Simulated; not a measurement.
Start from TeO$_{2}$ (space group P2_12_12_1, No. 19; a = 4.844 Å, b = 4.847 Å, c = 7.706 Å). Axes: x, y, z lie along a, b, c of the conventional cell.

All numbers come from r2SCAN/PAW, spin-orbit coupling left out, earlier PAW set.

Modification: the cell is scaled by 1.0217 in all directions; the atoms relax in the strained cell.

Task: Predict the stress tensor and what it implies for the stiffness.

Result: Stress of the strained cell less that of the base (GPa, compression positive):
```
  -1.94    0.00    0.00
   0.00   -1.95    0.00
   0.00    0.00   -2.00
```

Then B = −ΔP/(ΔV/V₀) with ΔV/V₀ = 0.0665 gives secant stiffness values (nonlinear terms included at this strain): B (at held cell shape, above the free-shape value) ≈ 29 GPa.

As a check, the harmonic strain energy −½ V₀ Δσ:ε is 6.0 meV/atom; the computed energy rise is 6.8 meV/atom.

No phonon test of stability was made.
